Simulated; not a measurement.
Consider a 54-atom cell of (Al,Ti)N started in the rock salt structure, site fractions Al 0.963, Ti 0.037, short-range order -0.04 in the first shell of the mixed sites (0 is random, a negative value favours unlike neighbours), space group Fm-3m at the end, an ordered arrangement that its symmetry holds. Its start:

```yaml
crystal:
  lattice:
    - [0.00000, 6.11494, 6.11494]
    - [6.11494, 0.00000, 6.11494]
    - [6.11494, 6.11494, 0.00000]
  atoms:
    - { symbol: Al, position: [0.00170, 0.00000, 0.99830] }
    - { symbol: Al, position: [0.00170, 0.00000, 0.33333] }
    - { symbol: Al, position: [0.00019, 0.99943, 0.66686] }
    - { symbol: Al, position: [0.00052, 0.33385, 0.99949] }
    - { symbol: Al, position: [0.00019, 0.33352, 0.33276] }
    - { symbol: Al, position: [0.00019, 0.33352, 0.66686] }
    - { symbol: Al, position: [0.00052, 0.66615, 0.99948] }
    - { symbol: Al, position: [0.00170, 0.66497, 0.33333] }
    - { symbol: Al, position: [0.00052, 0.66615, 0.66718] }
    - { symbol: Al, position: [0.33314, 0.00057, 0.99981] }
    - { symbol: Al, position: [0.33163, 0.00000, 0.33333] }
    - { symbol: Al, position: [0.33163, 0.00000, 0.66837] }
    - { symbol: Al, position: [0.33282, 0.33385, 0.99948] }
    - { symbol: Al, position: [0.33163, 0.33503, 0.33333] }
    - { symbol: Al, position: [0.33282, 0.33385, 0.66718] }
    - { symbol: Al, position: [0.33314, 0.66647, 0.99981] }
    - { symbol: Al, position: [0.33314, 0.66648, 0.33391] }
    - { symbol: Al, position: [0.33282, 0.66615, 0.66718] }
    - { symbol: Al, position: [0.66667, 0.00000, 0.99830] }
    - { symbol: Ti, position: [0.66667, 0.00000, 0.33333] }
    - { symbol: Al, position: [0.66667, 0.00000, 0.66837] }
    - { symbol: Al, position: [0.66667, 0.33503, 0.99830] }
    - { symbol: Al, position: [0.66667, 0.33503, 0.33333] }
    - { symbol: Al, position: [0.66609, 0.33352, 0.66686] }
    - { symbol: Al, position: [0.66724, 0.66648, 0.99981] }
    - { symbol: Al, position: [0.66667, 0.66497, 0.33333] }
    - { symbol: Al, position: [0.66667, 0.66497, 0.66837] }
    - { symbol: N, position: [0.16667, 0.16610, 0.16724] }
    - { symbol: N, position: [0.16760, 0.16635, 0.49969] }
    - { symbol: N, position: [0.16667, 0.16610, 0.83333] }
    - { symbol: N, position: [0.16667, 0.50000, 0.16724] }
    - { symbol: N, position: [0.16667, 0.50000, 0.49943] }
    - { symbol: N, position: [0.16666, 0.50000, 0.83333] }
    - { symbol: N, position: [0.16573, 0.83365, 0.16698] }
    - { symbol: N, position: [0.16667, 0.83390, 0.49943] }
    - { symbol: N, position: [0.16667, 0.83390, 0.83333] }
    - { symbol: N, position: [0.49486, 0.17181, 0.16152] }
    - { symbol: N, position: [0.49485, 0.17181, 0.50515] }
    - { symbol: N, position: [0.50057, 0.16610, 0.83333] }
    - { symbol: N, position: [0.50031, 0.49906, 0.16698] }
    - { symbol: N, position: [0.50057, 0.50000, 0.49943] }
    - { symbol: N, position: [0.50057, 0.50000, 0.83333] }
    - { symbol: N, position: [0.50031, 0.83365, 0.16698] }
    - { symbol: N, position: [0.49485, 0.82819, 0.50515] }
    - { symbol: N, position: [0.50031, 0.83364, 0.83240] }
    - { symbol: N, position: [0.83848, 0.17181, 0.16152] }
    - { symbol: N, position: [0.83302, 0.16635, 0.49969] }
    - { symbol: N, position: [0.83302, 0.16635, 0.83427] }
    - { symbol: N, position: [0.83276, 0.50000, 0.16724] }
    - { symbol: N, position: [0.83302, 0.50094, 0.49969] }
    - { symbol: N, position: [0.83276, 0.50000, 0.83333] }
    - { symbol: N, position: [0.83848, 0.82819, 0.16152] }
    - { symbol: N, position: [0.83848, 0.82819, 0.50514] }
    - { symbol: N, position: [0.83276, 0.83390, 0.83333] }
```

The mixing enthalpy is taken against the end members in the rock salt type (which need not be the stable form of AlN), relaxed in the same cell and mesh.

Method: PBE (plane waves to 420 eV, PAW). Scalar-relativistic, without spin–orbit coupling; the runs are not spin-polarised. Its k-point mesh 3×3×3, Fermi–Dirac width 0.05 eV.

```
end member  weight  volume per atom (Å³)
----------  ------  --------------------
AlN          0.963                  8.43
TiN          0.037                  9.58
```

**Question.** Predict the alloy's volume, bond lengths and mixing enthalpy.

**Answer.** The volume per atom comes out as 8.50 Å³. The Al–N bonds is 2.039 Å on average, from 1.987 to 2.049 (156), the N–Ti bonds is 2.098 Å on average, from 2.098 to 2.098 (6) and the mixing enthalpy per site of the mixed sublattice comes out as 71 meV. The mean lattice parameter lies slightly above Vegard's line, by under 0.15 %.
